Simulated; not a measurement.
Base system: ZnGeP2 in the chalcopyrite structure (space group I-42d, No. 122).

```
CELL_PARAMETERS angstrom
     -2.71213     2.71213     5.35485
      2.71213    -2.71213     5.35485
      2.71213     2.71213    -5.35485
ATOMIC_POSITIONS crystal
  Zn 0.00000 0.00000 0.00000
  Zn 0.75000 0.25000 0.50000
  Ge 0.50000 0.50000 0.00000
  Ge 0.25000 0.75000 0.50000
  P  0.87500 0.87334 0.49834
  P  0.12666 0.62500 0.00166
  P  0.37500 0.37666 0.50166
  P  0.62334 0.12500 0.99834
```

Cartesian axes are those of the cell as printed.

The values are results of DFT with PBEsol, PAW potentials and a 420 eV plane-wave cutoff, without spin-orbit coupling, not measurements.

Base values:

| Property | Value |
|---|---|
| Hole mass | 0.096 mₑ along c, 0.33 mₑ across (at Γ) |
| Smallest direct gap | 1.24 eV |

The change: uniaxial strain ε_xx = −3.00 %, all other strain components held at zero; the atoms relax in the strained cell.

Task: How does this affect the hole mass, smallest direct gap and energy relative to the base?

Result: The hole mass goes from 0.096 mₑ along c, 0.33 mₑ across (at Γ) to 0.11 mₑ along x, 0.32 mₑ along y, 0.30 mₑ along z (at Γ); the smallest direct gap shrinks by 0.05 eV, from 1.24 eV to 1.19 eV; the energy increases by 7.4 meV/atom.

Masses are band curvatures over ±0.01 Å⁻¹ around the edge. No phonon test of stability was made.
